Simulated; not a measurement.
The parent structure is Li in the bcc (W type) structure (space group Im-3m, No. 229; a = 3.477 Å).

The other end (x = 1) is Na in the bcc (W type) structure (space group Im-3m, No. 229): 37.63 Å³/atom, gap zero.

Level of theory: r2SCAN, PAW, 500 eV (scalar-relativistic without spin-orbit coupling).

Modification: a fraction x = 0.5 of the Li sites is given to Na, ordered in a cell of 4 atoms (starting symmetry Imma) and fully relaxed.

Tabulated Pauling electronegativity and covalent radius: Li 0.98, 1.28 Å; Na 0.93, 1.66 Å.

Starting cell:

```xyz
4
Lattice="0.0000 0.0000 -3.8854 -3.8854 3.8854 0.0000 5.8281 1.9427 1.9427" Properties=species:S:1:pos:R:3 pbc="T T T"
Li     0.0000     0.0000     0.0000
Na     3.8854     3.8854     0.0000
Li     0.0000     3.8854     0.0000
Na     1.9427     1.9427    -1.9427
```

### Question
Predict the new mixing energy.

### Answer
The mixing energy comes out as +0.04 eV/atom (to 0.01 eV only: unlike meshes or grids).

### Question
What does the calculation give for the deviation of the volume from the linear after the change?

### Answer
The deviation of the volume from the linear (Vegard-type) interpolation comes out as -0.2 %, so close to zero that unlike meshes or grids could account for much of it: the volume is linear to within the calculation's accuracy.

These are small ordered cells, not random alloys; other orderings at the same x differ. Stability against distortions was not tested.
